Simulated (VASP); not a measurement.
InAs: stress against strain

InAs (zinc blende, F-43m, 28.479 Å³/atom and stress up to 0.05 GPa in the relaxed cell, cube axes along x, y and z) under an equal strain ε along x and y, with z held. r2SCAN in VASP (plane waves, PAW), 480 eV, 10×10×10 Γ-centred mesh, Gaussian smearing 0.05 eV; ions are relaxed, or left where forces stay under 0.02 eV/Å, within the symmetry of each cell. Stress is positive for a compressed cell.

Here s stands for strain and y for stress xx.

| strain (%) | stress xx (GPa) |
|---|---|
| -1.50 | 2.11 |
| -1.00 | 1.39 |
| -0.50 | 0.71 |
| 0.00 | 0.05 |
| 0.50 | -0.56 |
| 1.00 | -1.14 |
| 1.50 | -1.73 |
| 3.00 | ? |

The 7 complete rows are fitted with a straight line, y against s. Means: s 0, y 0.119. About the means, the sum of products is -8.9250 and the sum of squares of s is 7.0000; the slope is their ratio. Least squares gives y = 0.119 - 1.2750·s. Residuals (row less fit): 0.079, -0.004, -0.046, -0.069, -0.042, 0.016, 0.063; standard error 0.062 (degrees of freedom: 5). The slope gives the elastic constants C11 + C12 = 127 ± 2 GPa (± standard error of the fit, which holds the terms cut off).

Task: Estimate the missing y (s = 3.00); what did the run itself give?

Result: y = 0.119 - 1.2750 × 3.0 = -3.706 GPa. The calculation gives -3.28 GPa, 0.426 GPa above the prediction (7.9 % of the range of y in the table). The row lies outside the fitted rows, so this is an extrapolation. From the scatter of the fitted rows alone, a prediction at this place has a standard error of 0.096 GPa, so the miss is 4.4 times that.

A polynomial of degree 2 through the 12 other runs of the series gives -3.24 there, so most of the miss is curvature that the fit leaves out. This level leaves no gap over 0.05 eV at strain 0.50, 1.00 %. Rows are the converged runs of the series near zero and its far end, less any whose ions stayed unrelaxed beside relaxed ones; series whose fitted rows scatter by over a few per cent of the range, as at a crossing or softening among them, aren't shown in this form. Most that stay on the fit to the last digits aren't either.
